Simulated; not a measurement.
Band offsets of AlAs less Ge at a (110) junction, both in the zinc blende type on the lattice of GaAs strained by -2 %, plain interfaces, from a 7/7 superlattice relaxed at PBE. Every level ran on that geometry; hybrids on coarser meshes.

Levels used, each named beside its values: PBE (plane waves to 420 eV, PAW); HSE06 (plane waves to 420 eV, PAW); HSE06 with spin-orbit coupling (plane waves to 420 eV, PAW). Geometries and values that name no level are of the first. Values not marked SOC have no spin–orbit coupling; PBE gaps are too small against experiment. Its k-point mesh 8×6×1, Fermi–Dirac width 0.01 eV. HSE06 ran on meshes of its own (5×4×5, 4×3×1, 4×3×4); its edges and gaps are taken over the mesh and over extra points off it, mostly where PBE has its edges.

```tsv
level	valence offset (eV)	conduction offset (eV)	alignment
HSE06	-1.20	+0.32	–
HSE06+SOC	-1.21	+0.32	type I
```

Problem. Why is there no PBE row?

Solution. PBE closes the gap, or all but closes it, in a layer or in the superlattice, so band counts don't tell its edges and its line-up can't be trusted.
